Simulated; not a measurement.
# Converging the plane-wave cutoff: AuAl₂ (I4mm, 3 atoms in the cell)

```
AuAl2
1.0
    0.00000     3.01500     3.01500
    3.01500     0.00000     3.01500
    3.01500     3.01500     0.00000
Al Au
2 1
Direct
  0.25000   0.25000   0.25000
  0.75000   0.75000   0.75000
  0.00829   0.00829   0.99171
```

Method: PBE (plane waves, PAW).

Base settings: basis.ecutwfc = 420 eV; kpoints.mp_grid.grid = 10 10 10; hamiltonian.xc = pbe; hamiltonian.pseudopotentials = {kind: paw} (the program's default PAW files); scf.occupations.method = fermi_dirac; scf.occupations.width = 0.1 eV.

The second cell is the first with its lattice scaled by 0.98.

The mesh stays at the base's, so the ladder's end is converged at best in this setting alone.

The first pressure column holds the program's estimate of the finite-basis (Pulay) stress, which hides part of the cutoff error; the other is without it.

Only quantities that move along the ladder and can be compared are tabulated.

The count of work is k-points × plane waves × bands × iterations; it is no time. 

The starting cell has typed, rounded lattice constants, without a prior relaxation at this level. Its lattice was rescaled by up to half a per cent. One atom was moved a little off its site on purpose.

Steps (basis.ecutwfc): 145 eV; 170 eV; 190 eV; 210 eV; 230 eV; 250 eV; 295 eV; 335 eV; 380 eV; 420 eV; 460 eV; 505 eV; 565 eV; 630 eV; 735 eV; 840 eV; 1010 eV.

**Question.** What is the coarsest basis.ecutwfc that holds the pressure without the Pulay estimate within 0.5 GPa of the last step, with all finer ones?

**Answer.** 380 eV, at 0.23 of the last step's count of work; the step before is off by 1.00 GPa.

**Question.** What is the coarsest basis.ecutwfc that holds the forces within 0.02 eV/Å of the last step, with all finer ones?

**Answer.** 295 eV, at 0.15 of the last step's count of work; the step before is off by 0.052 eV/Å.

**Question.** What is the coarsest basis.ecutwfc that holds the free energy within 2 meV/atom of the last step, with all finer ones?

**Answer.** 420 eV, at 0.27 of the last step's count of work; the step before is off by 2.8 meV/atom.

```tsv
basis.ecutwfc	free energy less the last step's (meV/atom)	energy of the compressed cell less the first (meV/atom)	pressure (GPa)	pressure without the Pulay estimate (GPa)	largest difference of a force vector from the last step's (eV/Å)	count of work / last
145 eV	21043.37	262.60	12.79	-548.93	0.323	0.090
170 eV	9387.64	71.40	2.26	-303.90	0.268	0.081
190 eV	4843.65	15.86	3.01	-180.95	0.070	0.094
210 eV	2356.94	60.17	3.34	-100.65	0.040	0.084
230 eV	1151.68	30.19	1.79	-54.71	0.084	0.10
250 eV	545.81	37.96	2.73	-28.13	0.052	0.13
295 eV	82.66	43.57	2.59	-3.80	0.001	0.15
335 eV	13.88	38.52	1.94	0.82	0.006	0.16
380 eV	2.85	37.38	1.85	1.65	0.001	0.23
420 eV	1.07	37.26	1.82	1.77	0.000	0.27
460 eV	0.52	37.25	1.82	1.80	0.000	0.31
505 eV	0.28	37.24	1.82	1.81	0.000	0.35
565 eV	0.17	37.22	1.82	1.82	0.000	0.42
630 eV	0.12	37.21	1.82	1.82	0.000	0.50
735 eV	0.07	37.20	1.82	1.81	0.000	0.61
840 eV	0.03	37.20	1.82	1.81	0.000	0.76
1010 eV	0.00	37.20	1.82	1.81	0.000	1.0
```

The energy difference between the two cells stays within 1 meV/atom of the last step's from 380 eV on, the total only from 460 eV on: much of the error is common to both cells and cancels.

At the lowest cutoff the pressure without the Pulay estimate lies 551 GPa under the last step's, the usual sign of Pulay stress in an incomplete plane-wave basis.

Keys are those of the program.
